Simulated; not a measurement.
## As: two layers a cell, second turned by 180° and not shifted, start P6_3mc

Start from As in the A7 type structure (space group R-3m, No. 166; a = 3.783 Å, c = 10.109 Å (hexagonal axes); layered).

Modification: the layers are restacked (two layers a cell, second turned by 180° and not shifted, start P6_3mc; a/√3 is a third of the long diagonal of a hexagonal layer's cell, and shifts in brackets are in units of the in-plane vectors) and relaxed.

Level of theory: PBE-D3(BJ) (PAW; 420 eV plane waves; scalar-relativistic without spin-orbit coupling). k-mesh 15×15×6 (Γ-centred); smearing 0.05 eV (Fermi–Dirac), for the changed cell.

- Volume per atom = 22.72 Å³ (base 20.89 Å³)
- Shortest interatomic distance = 2.505 Å (base 2.535 Å)
- Energy relative to the base (σ→0) = +0.05 eV/atom (to 0.01 eV only: unlike meshes or grids)
- Band gap = zero (base zero)

Final structure:

```xyz
4
Lattice="3.6323 0.0000 0.0000 -1.8162 3.1457 0.0000 0.0000 0.0000 7.9525" Properties=species:S:1:pos:R:3 pbc="T T T"
As     1.8162     1.0486     7.8787
As     0.0000     0.0000     6.5088
As     0.0000     2.0971     3.9024
As     0.0000     0.0000     2.5325
```

Whether these cells are dynamically stable was not tested.
